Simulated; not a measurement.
# PtS2 under a change: Pt → H

The parent structure is PtS2 in the CdI2 type structure (space group P-3m1, No. 164; a = 3.5523 Å, c = 5.1272 Å; layered, stacked along the Cartesian z axis).

Now apply this change: every Pt is replaced by H, then cell and atoms are relaxed.

Level of theory: r2SCAN+rVV10 (PAW; 500 eV plane waves; spin-orbit coupling left out). k-mesh 16×16×12 (Γ-centred); smearing 0.05 eV (Fermi–Dirac), for the changed cell.

The volume per atom decreases by 6.79 Å³, from 18.68 Å³ to 11.89 Å³ and the density falls by 4.65 g/cm³ to 3.03 g/cm³. The lattice parameter a drops by 0.275 Å to 3.277 Å and the c/a ratio drops by 0.272, from 1.443 to 1.171. The space group stays P-3m1 (No. 164) and the shortest interatomic distance falls by 0.184 Å, from 2.389 Å to 2.205 Å. The band gap becomes zero (base: 0.80 eV).

Spin-orbit coupling, missing from the scalar runs, can matter with Pt. Stability against distortions was not tested. As relaxed here, HS2 is a hypothetical phase, not in the database extracts checked. The final runs are not spin-polarised. An odd electron count without spin: HS2. HS2 changed shape or symmetry markedly on relaxing and may have left the parent's structure type.
